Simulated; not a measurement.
# Antifluorite Li2O: properties by level of theory

Reference values: lattice constant a 4.573 Å (measured, low temperature, a(T) extrapolated to 0 K; zero-point expansion not removed; as tabulated in Shukla et al. (1998), arXiv:cond-mat/9803380); bulk modulus 89 GPa (measured, low temperature, extrapolated to 0 K; zero-point effect not removed; as tabulated in Shukla et al. (1998), arXiv:cond-mat/9803380); cohesive energy 4.06 ± 0.03 eV/atom (worked out here from tabulated enthalpies at 298 K, copied from a table, unchecked, brought to a static lattice with a Debye model, atoms in their spin–orbit ground levels; inputs from the CRC Handbook); band gap 8 eV (measured, temperature not stated, not corrected to a static lattice; as tabulated in Das et al. (2018), arXiv:1807.05623).

```json
[
 {"level (code)": "PBEsol", "lattice constant a (Å)": "4.580", "bulk modulus B0 (GPa)": "82.9", "cohesive energy (eV/atom)": "4.12", "band gap (eV)": "4.89"},
 {"level (code)": "RPBE", "lattice constant a (Å)": "4.697", "bulk modulus B0 (GPa)": "72.6", "cohesive energy (eV/atom)": "[?]", "band gap (eV)": "[?]"},
 {"level (code)": "PBE-D4", "lattice constant a (Å)": "4.592", "bulk modulus B0 (GPa)": "82.4", "cohesive energy (eV/atom)": "[?]", "band gap (eV)": "[?]"},
 {"level (code)": "PBEsol-D3(BJ)", "lattice constant a (Å)": "4.495", "bulk modulus B0 (GPa)": "92.2", "cohesive energy (eV/atom)": "[?]", "band gap (eV)": "4.98"},
 {"level (code)": "r²SCAN-D4", "lattice constant a (Å)": "4.560", "bulk modulus B0 (GPa)": "[?]", "cohesive energy (eV/atom)": "4.01", "band gap (eV)": "[?]"},
 {"level (code)": "r²SCANh", "lattice constant a (Å)": "4.559", "bulk modulus B0 (GPa)": "[?]", "cohesive energy (eV/atom)": "3.94", "band gap (eV)": "[?]"}
]
```

**Question.** Some entries are withheld; supply them.

**Answer.** 
- RPBE, cohesive energy (eV/atom): 3.70
- RPBE, band gap (eV): 5.19
- PBE-D4, cohesive energy (eV/atom): 4.03
- PBE-D4, band gap (eV): 5.03
- PBEsol-D3(BJ), cohesive energy (eV/atom): 4.35
- r²SCAN-D4, bulk modulus B0 (GPa): 88.2
- r²SCAN-D4, band gap (eV): 5.78
- r²SCANh, bulk modulus B0 (GPa): 89.6
- r²SCANh, band gap (eV): 6.61

Differences from the reference values (errors of the level alone only where the reference is corrected to a static lattice):

```csv
level,lattice constant a (%),bulk modulus (%),cohesive energy (eV/atom),band gap (eV)
PBEsol,+0.15,-6.9,+0.06,-3.11
RPBE,+2.71,-18.4,-0.36,-2.81
PBE-D4,+0.42,-7.4,-0.03,-2.97
PBEsol-D3(BJ),-1.71,+3.6,+0.29,-3.02
r²SCAN-D4,-0.28,-0.9,-0.05,-2.22
r²SCANh,-0.31,+0.7,-0.12,-1.39
```

Nearest: lattice constant a, not ranked (one source); bulk modulus, not ranked (one source); cohesive energy, not ranked (one source); band gap, not ranked (one source).

Computed values are for a static lattice.  Band gaps are at the level's own equilibrium cell, except those of PBEsol and RPBE, which are at the measured cell. Cutoffs and k meshes differ between the levels. The program's density-functional and Hartree–Fock values are scalar-relativistic unless marked +SOC, with PAW data made under PBE.

The program's density-functional and Hartree–Fock values are scalar-relativistic unless marked +SOC, with PAW data made under PBE.

Differences are worked out from the printed values.

Free atoms are spin-polarised, in the lowest state found; at levels without +SOC their spin–orbit coupling is left out.

The computed numbers hold no vibrational or temperature effects.
